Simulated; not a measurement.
Surface: alpha-Al2O3(0001), fully hydroxylated, (sqrt3 x sqrt3)R30 cell, 3 oxygen layers, lowest OH layer fixed; cell 8.3 x 8.3 Å at 120°; about 4 Å thick over the host's atoms, 18 atoms held. Calculation: PBE-D3(BJ) (plane waves to 420 eV, PAW). Sampling: 1x1x1 k points. The slab states were run without spin polarisation. Results hold for this slab, coverage and mesh. All energies are electronic energies at 0 K, without vibrations. Each state was relaxed from one prepared geometry.

One SiHCl3 a cell is brought to alpha-Al2O3(0001). Relaxed result near the molecule:

| atom | x (Å) | y (Å) | z (Å) |
|---|---|---|---|
| O(1) | -1.699 | 2.814 | 6.210 |
| O(5) | -1.557 | 0.069 | 6.208 |
| O(7) | -4.020 | 1.299 | 6.180 |
| Al(9) | -2.426 | 1.402 | 5.298 |
| H(48) | 0.944 | 0.844 | 7.048 |
| H(51) | -3.586 | 4.384 | 7.052 |
| H(53) | -1.292 | 0.437 | 7.065 |
| H(54) | -1.482 | 4.844 | 7.004 |
| H(55) | -4.477 | 2.162 | 6.195 |
| Si(a0) | -2.558 | 2.211 | 9.371 |
| Cl(a1) | -2.427 | 4.272 | 9.357 |
| Cl(a2) | -3.432 | 1.673 | 11.145 |
| Cl(a3) | -0.650 | 1.426 | 9.356 |
| H(a4) | -3.340 | 1.708 | 8.224 |

### Question
What is the adsorption energy against the free SiHCl3 and the slab before, and how much of it is dispersion?

### Answer
-0.58 eV (negative: bound); the D3 term gives -0.50 eV of it. Its closest contacts to the rest of the cell: H(a4)...O(7) 2.19 Å, H(a4)...H(55) 2.37 Å, Cl(a3)...H(53) 2.58 Å.
